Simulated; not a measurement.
## (Sn)7/(AlSb)7 zinc blende (110) superlattice on Sn (the substrate's cell is 0.1 % off cubic on its mesh, so the two in-plane strains differ)

A (110) superlattice of 7 layers of Sn and 7 of AlSb (both in the zinc blende type), in-plane lattice that of Sn; the cell holds Sn14Al7Sb7; the substrate's cell, relaxed on its own mesh, departs from cubic by 0.1 %.

Computed with PBE (plane waves to 420 eV, PAW). No spin–orbit coupling; with elements this heavy it can move edges by tenths of an eV. Its k-point mesh 7×5×1, Fermi–Dirac width 0.01 eV.

- period = 31.38 Å
- in-plane lattice vector = 4.710 Å
- strain of bulk AlSb held on this lattice, in plane and along the normal = +7.01 and +6.86 %, then -2.90 %
- PBE gap of the superlattice over the mesh and listed points off it = closed, bands overlapping by 0.1 eV

```yaml
crystal:
  lattice:
    - [4.71039, 0.00000, 0.00000]
    - [0.00000, 6.65201, 0.00000]
    - [0.00000, 0.00000, 31.38221]
  atoms:
    - { symbol: Sn, position: [0.00000, 0.00442, 0.00281] }
    - { symbol: Sn, position: [0.50000, 0.25867, 0.99879] }
    - { symbol: Sn, position: [0.50000, 0.49341, 0.07595] }
    - { symbol: Sn, position: [0.00000, 0.74519, 0.07676] }
    - { symbol: Sn, position: [0.00000, 0.99755, 0.15141] }
    - { symbol: Sn, position: [0.50000, 0.24800, 0.15149] }
    - { symbol: Sn, position: [0.50000, 0.49746, 0.22644] }
    - { symbol: Sn, position: [0.00000, 0.74797, 0.22644] }
    - { symbol: Sn, position: [0.00000, 0.99755, 0.30148] }
    - { symbol: Sn, position: [0.50000, 0.24800, 0.30139] }
    - { symbol: Sn, position: [0.50000, 0.49341, 0.37693] }
    - { symbol: Sn, position: [0.00000, 0.74519, 0.37613] }
    - { symbol: Sn, position: [0.00000, 0.00442, 0.45007] }
    - { symbol: Sn, position: [0.50000, 0.25867, 0.45409] }
    - { symbol: Al, position: [0.50000, 0.50851, 0.52293] }
    - { symbol: Sb, position: [0.00000, 0.74132, 0.52426] }
    - { symbol: Al, position: [0.00000, 0.00891, 0.59078] }
    - { symbol: Sb, position: [0.50000, 0.24614, 0.59050] }
    - { symbol: Al, position: [0.50000, 0.50515, 0.65852] }
    - { symbol: Sb, position: [0.00000, 0.74516, 0.65826] }
    - { symbol: Al, position: [0.00000, 0.00479, 0.72644] }
    - { symbol: Sb, position: [0.50000, 0.24493, 0.72644] }
    - { symbol: Al, position: [0.50000, 0.50515, 0.79437] }
    - { symbol: Sb, position: [0.00000, 0.74516, 0.79462] }
    - { symbol: Al, position: [0.00000, 0.00891, 0.86210] }
    - { symbol: Sb, position: [0.50000, 0.24614, 0.86238] }
    - { symbol: Al, position: [0.50000, 0.50851, 0.92996] }
    - { symbol: Sb, position: [0.00000, 0.74132, 0.92863] }
```
